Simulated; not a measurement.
Phonon-limited resistivity of TiC (Fm-3m) against temperature in μΩ·cm, PBEsol, DFPT electron-phonon coupling, linearised Boltzmann equation, harmonic crystal at a fixed cell.

| T | ρ |
|---|---|
| 50 K | 0.064 |
| 77 K | 0.31 |
| 100 K | 0.75 |
| 150 K | 2.5 |
| 200 K | 5.2 |
| 250 K | 8.7 |
| 273 K | [?] |
| 300 K | 12.5 |
| 350 K | [?] |
| 400 K | 20 |
| 500 K | [?] |
| 600 K | 34 |
| 800 K | 47 |

### Question
Some entries are withheld; supply them.

### Answer

- 273 K, ρ: 10.4
- 350 K, ρ: 16.3
- 500 K, ρ: 27

A metal at this level (no band gap). Only scattering by harmonic phonons is included (no impurities, grain boundaries, electron-electron scattering or thermal expansion). Spin-orbit coupling is left out. Halving the electron mesh (32x32x32) moves the resistivity by up to 5 %. Smearing 0.20 eV; phonons on a 6x6x6 q mesh, which this run doesn't test and which matters most at low temperature.
